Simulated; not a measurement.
Defect migration in MgS (Fm-3m): Mg vacancy, charge state -2. These are PBE, PAW (plane waves to 420 eV) values and carry that method's errors.

Cell of 64 host sites held at the relaxed PBE lattice; the Γ point alone; Fermi-Dirac width 0.01 eV, spin-restricted; finite-size errors left in. Static, classical nuclei. The charge state is imposed; whether it is stable for some Fermi level was not computed. Forms of the defect that were not tried may lie lower.

One image of a converged migration path:

```
CELL_PARAMETERS angstrom
     10.45944     0.00000     0.00000
      0.00000    10.45944     0.00000
      0.00000     0.00000    10.45944
ATOMIC_POSITIONS crystal
  Mg 0.00049 0.99990 0.50390
  Mg 0.00049 0.50446 0.99936
  Mg 0.00065 0.49721 0.49667
  Mg 0.50072 0.00133 0.00076
  Mg 0.49992 0.99970 0.50193
  Mg 0.49993 0.50253 0.99913
  Mg 0.50043 0.49920 0.49862
  S  0.26074 0.00171 0.00112
  S  0.25371 0.99938 0.50086
  S  0.25371 0.50144 0.99881
  S  0.25198 0.49876 0.49817
  S  0.74094 0.00344 0.00286
  S  0.74637 0.99913 0.50098
  S  0.74636 0.50157 0.99855
  S  0.74880 0.49880 0.49823
  Mg 0.98784 0.20570 0.20517
  Mg 0.00017 0.24518 0.74259
  Mg 0.00020 0.74316 0.24464
  Mg 0.00078 0.75382 0.75328
  Mg 0.49653 0.24629 0.24571
  Mg 0.49938 0.24936 0.74676
  Mg 0.49941 0.74733 0.24879
  Mg 0.50043 0.75142 0.75084
  S  0.24374 0.24623 0.24567
  S  0.25281 0.25084 0.74605
  S  0.25283 0.74667 0.25025
  S  0.25186 0.74965 0.74908
  S  0.75152 0.24598 0.24537
  S  0.74654 0.25096 0.74537
  S  0.74656 0.74594 0.25039
  S  0.74918 0.74996 0.74938
  Mg 0.24653 0.99657 0.24715
  Mg 0.24534 0.00044 0.75638
  Mg 0.24628 0.49550 0.24763
  Mg 0.24888 0.50023 0.74985
  Mg 0.74795 0.99269 0.25007
  Mg 0.75573 0.00049 0.75740
  Mg 0.75364 0.49616 0.24769
  Mg 0.75225 0.50076 0.74950
  S  0.99902 0.98396 0.26542
  S  0.00020 0.99888 0.74109
  S  0.99958 0.49990 0.25016
  S  0.00041 0.50142 0.74428
  S  0.49866 0.99839 0.25395
  S  0.50083 0.00027 0.74820
  S  0.50019 0.49575 0.24992
  S  0.50045 0.50043 0.74738
  Mg 0.24652 0.24775 0.99600
  Mg 0.24627 0.24818 0.49495
  Mg 0.24532 0.75697 0.99988
  Mg 0.24888 0.75041 0.49966
  Mg 0.74794 0.25066 0.99213
  Mg 0.75361 0.24823 0.49560
  Mg 0.75574 0.75797 0.99993
  Mg 0.75225 0.75006 0.50019
  S  0.99902 0.26601 0.98342
  S  0.99955 0.25071 0.49930
  S  0.00021 0.74166 0.99831
  S  0.00043 0.74485 0.50088
  S  0.49862 0.25453 0.99780
  S  0.50020 0.25051 0.49517
  S  0.50084 0.74878 0.99970
  S  0.50045 0.74796 0.49985
```
Cell charge -2.

Question: Which atoms (counted from 1) feel the largest forces?

Answer: 
```csv
atom,element,Fx,Fy,Fz (eV/Å)
16,Mg,0.30,0.52,0.51
56,S,-0.01,-0.08,0.09
40,S,-0.01,0.09,-0.08
52,Mg,0.08,-0.08,0.05
36,Mg,0.08,0.05,-0.08
```
